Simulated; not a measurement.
ZrAl3, treated with r²SCAN (plane waves, PAW).

Settings: plane-wave cutoff 600 eV, 20×20×20 k mesh, Fermi–Dirac smearing 0.05 eV, scalar-relativistic PAW data made under PBE.

Starting structure:

```
Al3Zr
1.0
   -1.99965     1.99965     8.64150
    1.99965    -1.99965     8.64150
    1.99965     1.99965    -8.64150
Zr Al
2 6
Direct
  0.11886   0.11886   0.00000
  0.88114   0.88114   0.00000
  0.50000   0.00000   0.50000
  0.00000   0.50000   0.50000
  0.75000   0.25000   0.50000
  0.25000   0.75000   0.50000
  0.37498   0.37498   0.00000
  0.62502   0.62502   0.00000
```

Into what structure does the relaxation of cell and atoms lead at this level, with the symmetry of the start kept?

The volume shrinks by 0.3 %; final space group I4/mmm.
```
Al3Zr
1.0
   -2.00043     2.00043     8.61158
    2.00043    -2.00043     8.61158
    2.00043     2.00043    -8.61158
Zr Al
2 6
Cartesian
  0.00000   0.00000   2.04487
  0.00000   0.00000  15.17828
  0.00000   2.00043   0.00000
  2.00043   0.00000   0.00000
  0.00000   2.00043   4.30579
  2.00043   0.00000   4.30579
  0.00000   0.00000   6.44999
  0.00000   0.00000  10.77316
```
